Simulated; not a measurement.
FeS (P4/nmm, No. 129)

The numbers are results of PBE-D3(BJ) (PAW), not measurements.

Cell: relaxed at this level.

* **interlayer binding energy**: 31.2 meV/Å²
* **layer repeat distance**: 4.859 Å

Note: the volume lies 9 % below that of the published cell.

Cost on a shared machine: around 2.4 core-minutes (rough).
